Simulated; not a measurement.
## Input and output of a self-consistent single point for Nb₂O₅ (Cm, 7 atoms in the cell) (unnamed code)

Method of the run: LDA (PW92), default PAW files made with PBE (plane waves; the unnamed code).

This input was run:

Unnamed-code input:
```yaml
# Nb2O5
crystal:
  lattice:
    - [6.47122600, -1.91976300, 0.00000000]
    - [6.47122600, 1.91976300, 0.00000000]
    - [-0.05855000, 0.00000000, 3.99809800]
  atoms:
    - { symbol: Nb, position_ang: [10.99156434, 0.00000000, 3.77598766] }
    - { symbol: Nb, position_ang: [1.89234315, -0.00000000, 0.27211055] }
    - { symbol: O, position_ang: [10.98514909, -0.00000000, 1.93655873] }
    - { symbol: O, position_ang: [1.89875291, 0.00000000, 2.06153927] }
    - { symbol: O, position_ang: [0.00000000, 0.00000000, 0.00000000] }
    - { symbol: O, position_ang: [8.86655594, -0.00000000, 0.02170967] }
    - { symbol: O, position_ang: [4.01734606, -0.00000000, 3.97638833] }
basis:
  ecutwfc: 420.0
kpoints:
  mp_grid: { grid: [6, 6, 5] }
hamiltonian:
  xc: lda
  pseudopotentials: { kind: paw }
scf:
  occupations: { method: fixed }
output:
  forces: true
  eigenvalues: true
  stress: true
```

Output (repeated stretches shortened):

```
WARN dft: RAYON_NUM_THREADS=1 ignored (pool sized by the plan → 1); use --threads N
Pseudopotentials: kind: paw
Pseudopotential: Nb, paw, valence charge 13
Pseudopotential: O, paw, valence charge 6
Crystal: 7 atoms, lattice volume = 99.339 Å³
Basis set: ecut = 420 eV, 1963 PW (Γ)
Bands: 35, of which v1, the nominal top of the filled ones, is band 28 counted from 1 (27 counted from 0)
Symmetry: 2 space group operations
Space group: Cm (ITA 8), of the structure as read, at distance tolerance 4.6e-5 Å
k-points: 55 of 180 (time reversal used)
PAW frozen core: Nb, regenerated for the run's functional, and the local potential with it
PAW frozen core: O, regenerated for the run's functional, and the local potential with it
Initial density: superposition of atomic densities (neutral atoms: chi_scale 0, normalization atom), corrected by the library's trained network
Initial wavefunctions: pseudopotential atomic-orbital guess
Eigensolver: davidson
Functional: x = slater, c = lda
SCF iter   1: F=—  HF=-11667.580991 eV  |F-HF|=—  |Δ(HF+E_count)|=         —  Δρ=1.93e-2  dr2=3.52e-1  ethr=1.77e-3  ⟨swp⟩=5.0  Hψ=7058  notcnv=0  defer=265
all-band conjugate gradients solve this SCF's bands
preconditioner: auto → Resta (q_TF=auto, 2.480 Å⁻¹)
SCF iter   2: F=—  HF=-11667.521093 eV  |F-HF|=—  |Δ(HF+E_count)|=   5.99e-2  Δρ=8.56e-3  dr2=5.97e-2  ethr=6.28e-4  ⟨swp⟩=2.0  Hψ=3314  notcnv=0  defer=250
SCF iter   3: F=—  HF=-11667.509842 eV  |F-HF|=—  |Δ(HF+E_count)|=   1.13e-2  Δρ=2.77e-3  dr2=5.50e-3  ethr=1.07e-4  ⟨swp⟩=2.0  Hψ=2833  notcnv=0  defer=273
SCF iter   4: F=—  HF=-11667.508763 eV  |F-HF|=—  |Δ(HF+E_count)|=   1.08e-3  Δρ=1.54e-3  dr2=2.23e-3  ethr=9.83e-6  ⟨swp⟩=2.0  Hψ=2830  notcnv=0  defer=275
SCF iter   5: F=—  HF=-11667.508316 eV  |F-HF|=—  |Δ(HF+E_count)|=   4.47e-4  Δρ=3.10e-4  dr2=1.32e-4  ethr=3.99e-6  ⟨swp⟩=2.0  Hψ=2875  notcnv=0  defer=273
SCF iter   6: F=—  HF=-11667.508344 eV  |F-HF|=—  |Δ(HF+E_count)|=   2.82e-5  Δρ=2.09e-4  dr2=5.12e-5  ethr=2.36e-7  ⟨swp⟩=2.0  Hψ=2754  notcnv=0  defer=71
SCF iter   7: F=—  HF=-11667.508342 eV  |F-HF|=—  |Δ(HF+E_count)|=   2.12e-6  Δρ=1.10e-4  dr2=1.59e-5  ethr=9.15e-8  ⟨swp⟩=2.0  Hψ=2819  notcnv=0  defer=71
SCF iter   8: F=—  HF=-11667.508343 eV  |F-HF|=—  |Δ(HF+E_count)|=   7.95e-7  Δρ=3.41e-5  dr2=1.58e-6  ethr=2.85e-8  ⟨swp⟩=2.0  Hψ=2713  notcnv=0  defer=71
SCF iter   9: F=—  HF=-11667.508344 eV  |F-HF|=—  |Δ(HF+E_count)|=   1.34e-6  Δρ=2.51e-5  dr2=6.22e-7  ethr=2.83e-9  ⟨swp⟩=2.0  Hψ=2785  notcnv=0  defer=71
SCF iter  10: F=—  HF=-11667.508344 eV  |F-HF|=—  |Δ(HF+E_count)|=   8.54e-9  Δρ=9.05e-6  dr2=1.06e-7  ethr=1.11e-9  ⟨swp⟩=2.0  Hψ=2779  notcnv=0  defer=71
SCF iter  11: F=-11667.508344 eV  HF=-11667.508344 eV  |F-HF|=2.66e-9  |Δ(HF+E_count)|=   8.68e-8  Δρ=3.94e-6  dr2=2.05e-8  ethr=1.79e-10  ⟨swp⟩=10.5  Hψ=7785  notcnv=0
SCF 1 converged in 11 iterations: F = -11667.508344 eV  dr2 = 2.05e-8
SCF converged after 11 iterations
Free energy (F): -11667.508344 eV
Harris-Foulkes:  -11667.508344 eV  (|F-HF|=2.66e-9)
Internal energy: -11667.508344 eV  (E = F + TS)
E sigma→0 (E₀):  -11667.508344 eV
Fermi energy:    5.806467 eV
--- Per-component energies (eV) ---
  E_band       = -505.948682
  E_kinetic    = 1651.454041
  E_local      = -4750.846686  (includes V_loc(G=0)·N_el)
  E_nonlocal   = 487.430714
  E_hartree    = 1696.501207
  E_xc         = -707.210055
  E_vxc        = -885.880122  (∫ρ·V_xc dr)
  E_paw        = -6662.039487  (= ΣΔE_a)
  E_vpaw       = -401.123456  (= ΣTr[D̂ρ^β])
  E_aug_tail   = 0.012444  (compensation charges beyond the density's cutoff)
  E_ewald      = -3384.146519
  E_core_change = 1.335996  (= ΣΔE_core)
  E_smearing   = -0.000000  (= −TS)
  E_closure    = -0.000000  (closes the sum)
  Σ components = -11667.508344   (vs F -11667.508344, Δ=0.00e0)
--- Forces (eV/Å), atoms counted from 1 ---
  atom   1  Nb    -0.02365508     0.00000000    -0.88668257
  atom   2  Nb     0.08496581     0.00000000     0.09282686
  atom   3  O      0.00357733    -0.00000000     1.01397389
  atom   4  O     -0.02211423     0.00000000    -0.38380642
  atom   5  O      0.04028380    -0.00000000     0.04863314
  atom   6  O      0.01160078    -0.00000000     0.11153201
  atom   7  O     -0.09465716    -0.00000000     0.00350573
  max |Σ_I F_I| component: 1.74e-5 eV/Å
--- Stress (GPa, compression-positive) ---
       -7.235036       0.000000       0.182802
        0.000000      -7.104110       0.000000
        0.182802       0.000000     -12.233217
  P = ⅓ Tr σ = -8.8575 GPa (-88.575 kbar)
  The stress holds the Pulay correction. Without it, at fixed plane waves, as pw.x and ABINIT print it: P = -9.6626 GPa
--- Band table (eV; the first three rows and the last of 55) ---
  k-point 0: bands = ["-48.8083", "-48.7637", "-25.2551", "-25.0175", "-25.0110", "-24.9421", "-24.9207", "-24.9138", "-11.6838", "-11.0663", "-10.3501", "-10.2803", "-10.1577", "1.1830", "1.2479", "1.3914", "2.9136", "2.9679", "3.4793", "3.7477", [...]
  k-point 1: bands = ["-48.8077", "-48.7631", "-25.2532", "-25.0584", "-25.0094", "-24.9781", "-24.9193", "-24.9192", "-11.6479", "-11.0553", "-10.3338", "-9.9705", "-9.8107", "1.1584", "1.2362", "1.3337", "2.1870", "2.7111", "2.9641", "3.2588", [...]
  k-point 2: bands = ["-48.8066", "-48.7620", "-25.2503", "-25.1243", "-25.0425", "-25.0068", "-24.9198", "-24.9168", "-11.6051", "-11.0415", "-10.3237", "-9.3649", "-9.1671", "0.7706", "1.1651", "1.2130", "1.3112", "1.5094", "1.9212", "2.8957", [...]
  k-point 54: bands = ["-48.8056", "-48.7630", "-25.1621", "-25.1148", "-25.0577", "-25.0103", "-25.0080", "-24.9132", "-11.4583", "-11.0777", "-10.4276", "-9.3536", "-9.1785", "0.3290", "1.0242", "1.0567", "1.2218", "2.0311", "2.3672", "2.9673", [...]
```

The run converged in 11 iterations.

The starting cell comes from a database of computed structures (which also holds hypothetical and non-ambient phases and stackings), without a prior relaxation at this level. Its lattice was rescaled by up to half a per cent. One atom was moved a little off its site on purpose. With a pressure of about -9 GPa the cell is away from its equilibrium volume at this level. Forces in this geometry exceed 1 eV/Å. The unnamed code's pressure includes its estimate of the finite-basis (Pulay) stress. Without the estimate this run gives -9.66 GPa. Another mesh or the band path of this cell gives a smaller gap, so this value is not converged in the mesh.
